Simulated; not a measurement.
The reference is a 16-atom supercell of Mg in the hcp (Mg type) structure (space group P6_3/mmc, No. 194; a = 3.186 Å, c = 5.223 Å) at its relaxed geometry.

Level of theory: PBE (PAW; 420 eV plane waves; without spin-orbit coupling), earlier PAW set.

One neutral defect a cell, atoms relaxed at fixed cell.

One change was made to it. Results:

The pressure goes from zero to 0.2 GPa; the largest displacement of a host atom from its site in the perfect cell is 0.03 Å.

Name the change that was made.
A. Al on a Mg site, symmetric start
B. Sc on a Mg site
C. Si on a Mg site, symmetric start
D. Mg interstitial (started 1.92 Å from the nearest host atom), symmetric start
E. Mg vacancy, symmetric start

B, Sc on a Mg site. For comparison, the pressure in the other runs: Mg interstitial (started 1.92 Å from the nearest host atom), symmetric start gives 3.9 GPa; Al on a Mg site, symmetric start gives -0.8 GPa; Si on a Mg site, symmetric start gives -1.3 GPa; Mg vacancy, symmetric start gives -0.6 GPa.

The cell is small, so the values are those of an ordered compound at a high defect concentration; dilute-limit values will differ. Defects with a symmetric start kept the site's symmetry and may sit on a saddle; the others started slightly shaken. The final runs are not spin-polarised.
